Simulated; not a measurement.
## Ba: response to strain

Base system: Ba in the bcc (W type) structure (space group Im-3m, No. 229; a = 4.882 Å; relaxed with 0.1 eV smearing). Axes: x, y, z lie along the cube axes.

Strains are applied to the cell and any free atomic positions relax; under biaxial strain the out-of-plane vector relaxes too.

Calculations: unnamed code, PBEsol, PAW, cutoff 420 eV, scalar-relativistic without spin-orbit coupling.

Notes on the quantities. pressure: mean of the normal stresses, compression positive.

```tsv
variant	out-of-plane strain	pressure
base	–	0.0 GPa
biaxial strain −3.00 %, plane normal [001], relaxed out of plane	+4.30 %	0.2 GPa
biaxial strain −2.50 %, plane normal [001], relaxed out of plane	+3.48 %	0.2 GPa
biaxial strain −2.00 %, plane normal [001], relaxed out of plane	+2.71 %	0.1 GPa
biaxial strain −1.50 %, plane normal [001], relaxed out of plane	+1.94 %	0.1 GPa
biaxial strain −1.00 %, plane normal [001], relaxed out of plane	+1.29 %	0.1 GPa
biaxial strain −0.50 %, plane normal [001], relaxed out of plane	+0.66 %	0.0 GPa
biaxial strain +0.50 %, plane normal [001], relaxed out of plane	-0.52 %	0.0 GPa
biaxial strain +1.50 %, plane normal [001], relaxed out of plane	-1.61 %	-0.1 GPa
biaxial strain +2.50 %, plane normal [001], relaxed out of plane	-2.62 %	-0.2 GPa
```

No phonon test of stability was made.
